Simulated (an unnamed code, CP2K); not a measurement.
A CP2K input for a self-consistent single point of LaOF (R-3m, 6 atoms in the cell) (DFT LDA (Pade form), GPW, DZVP-MOLOPT-SR-GTH basis, GTH-PADE potentials (GTH_POTENTIALS)):

```
&GLOBAL
  PROJECT scf
  RUN_TYPE ENERGY_FORCE
  PRINT_LEVEL MEDIUM
&END GLOBAL
&FORCE_EVAL
  METHOD Quickstep
  STRESS_TENSOR ANALYTICAL
  &DFT
    BASIS_SET_FILE_NAME BASIS_MOLOPT
    BASIS_SET_FILE_NAME BASIS_MOLOPT_UCL
    POTENTIAL_FILE_NAME GTH_POTENTIALS
    &QS
      METHOD GPW
      EPS_DEFAULT 1E-10
    &END QS
    &MGRID
      CUTOFF 550
      REL_CUTOFF 60
      NGRIDS 5
    &END MGRID
    &SCF
      SCF_GUESS ATOMIC
      EPS_SCF 1E-6
      MAX_SCF 100
      ADDED_MOS 9
      &DIAGONALIZATION
        ALGORITHM STANDARD
      &END DIAGONALIZATION
      &MIXING
        METHOD BROYDEN_MIXING
        ALPHA 0.2
        NBUFFER 12
        BETA 1
      &END MIXING
    &END SCF
    &KPOINTS
      SCHEME MONKHORST-PACK 7 7 7
    &END KPOINTS
    &XC
      &XC_FUNCTIONAL PADE
      &END XC_FUNCTIONAL
    &END XC
    &PRINT
      &MO
        EIGENVALUES T
        OCCUPATION_NUMBERS T
        NDIGITS 8
        FILENAME mo
        &EACH
          QS_SCF 0
        &END EACH
        ADD_LAST NUMERIC
      &END MO
      &MULLIKEN ON
      &END MULLIKEN
    &END PRINT
  &END DFT
  &SUBSYS
    &CELL
      ABC 7.11365300 7.11365274 7.11365298
      ALPHA_BETA_GAMMA 32.98559629 32.98559904 32.98559599
      PERIODIC XYZ
    &END CELL
    &COORD
      La      14.13143150     4.18398882     2.55691606
      La       4.91619150     1.45557018     0.88952694
      O       11.86108818     3.51179287     2.14612418
      O        7.18653482     2.12776613     1.30031882
      F       16.58400344     4.91013844     3.00068006
      F        2.46361956     0.72942056     0.44576294
    &END COORD
    &KIND La
      BASIS_SET DZVP-MOLOPT-SR-GTH
      POTENTIAL GTH-PADE-q11
    &END KIND
    &KIND O
      BASIS_SET DZVP-MOLOPT-SR-GTH
      POTENTIAL GTH-PADE-q6
    &END KIND
    &KIND F
      BASIS_SET DZVP-MOLOPT-SR-GTH
      POTENTIAL GTH-PADE-q7
    &END KIND
  &END SUBSYS
  &PRINT
    &FORCES ON
    &END FORCES
    &STRESS_TENSOR ON
    &END STRESS_TENSOR
  &END PRINT
&END FORCE_EVAL
```

Q: Translate this input to the unnamed code.

A: This is the input that was run; spellings and numerical settings could be chosen otherwise.

Unnamed-code input:
```yaml
# LaOF
crystal:
  lattice:
    - [2.019529, 1.165976, 6.720570]
    - [-2.019529, 1.165976, 6.720570]
    - [0.000000, -2.331951, 6.720570]
  atoms:
    - { symbol: La, position: [0.741900, 0.741900, 0.741900] }
    - { symbol: La, position: [0.258100, 0.258100, 0.258100] }
    - { symbol: O, position: [0.622707, 0.622707, 0.622707] }
    - { symbol: O, position: [0.377293, 0.377293, 0.377293] }
    - { symbol: F, position: [0.870660, 0.870660, 0.870660] }
    - { symbol: F, position: [0.129340, 0.129340, 0.129340] }
basis:
  ecutwfc: 30.9 Ry
kpoints:
  mp_grid: { grid: [7, 7, 7] }
hamiltonian:
  xc: lda
  pseudopotentials: { paw: { folder: ./paw }, kind: paw }
scf:
  occupations: { method: fixed }
output:
  forces: true
  eigenvalues: true
  stress: true
```

Basis settings and potentials, where a program has them, do not carry over. This input uses DFT, LDA (PW92), plane waves, PAW files made with PBE. LDA parametrisations can differ slightly between programs.

The starting cell comes from a database of computed structures (which also holds hypothetical and non-ambient phases and stackings), without a prior relaxation at this level. Its lattice was rescaled by a random factor within 2.5 % of one. For this run, on top of that: lattice scaled by 0.98.
